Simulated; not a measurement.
**A computed series for AlP: alloy series**

Start from AlP in the zinc blende structure (space group F-43m, No. 216; a = 5.5078 Å).

The other end (x = 1) is BP in the zinc blende structure (space group F-43m, No. 216): 11.76 Å³/atom, gap 1.25 eV.

B replaces a fraction x of Al; each row is one arrangement (x, atoms in the cell, starting space group or random), fully relaxed.

Levels (PAW): PBE (420 eV, no spin-orbit coupling); r2SCAN (500 eV, spin-orbit coupling left out).

The base cell above is that of PBE; each level relaxes its own structures.

```tsv
case	mixing energy, PBE	mixing energy, r2SCAN
x(B) = 0.25, 8 atoms, Amm2	+193 meV/atom	+0.203 eV/atom
x(B) = 0.333, 6 atoms, P3m1	+0.249 eV/atom	…
x(B) = 0.5, 8 atoms, I-42d	+160 meV/atom	+176 meV/atom
x(B) = 0.5, 4 atoms, R3m	+0.302 eV/atom	…
x(B) = 0.667, 6 atoms, I-4m2	+0.215 eV/atom	+0.227 eV/atom
```

**Question.** Complete the table.

**Answer.** 
- x(B) = 0.333, 6 atoms, P3m1, mixing energy, r2SCAN: +0.260 eV/atom
- x(B) = 0.5, 4 atoms, R3m, mixing energy, r2SCAN: +0.317 eV/atom

PBE lies below r2SCAN in every row, by roughly 10 to 16 meV/atom. They put the cases in the same order.

These are small ordered cells, not random alloys; other orderings at the same x differ. Gaps are Kohn–Sham eigenvalue differences; semilocal functionals usually give less than the measured gap. Stability against distortions was not tested.
